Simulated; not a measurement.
Base system: Sr in the fcc (Cu type) structure (space group Fm-3m, No. 225; a = 6.029 Å). Axes: x, y, z lie along the cube axes.

All numbers come from plane-wave PAW DFT at the PBE level (unnamed code 420 eV), no SOC.

Base values:

| Quantity | Result |
|---|---|
| Pressure | 0.0 GPa |
| Band gap | zero |

It is then changed as follows: uniaxial strain ε_zz = +1.50 %, all other strain components held at zero; the atoms relax in the strained cell.

Problem. What does the calculation give for the pressure and band gap after the change?

Solution. The pressure (mean of the normal stresses, compression positive) goes from zero to -0.2 GPa; the band gap stays zero.

No phonon test of stability was made.
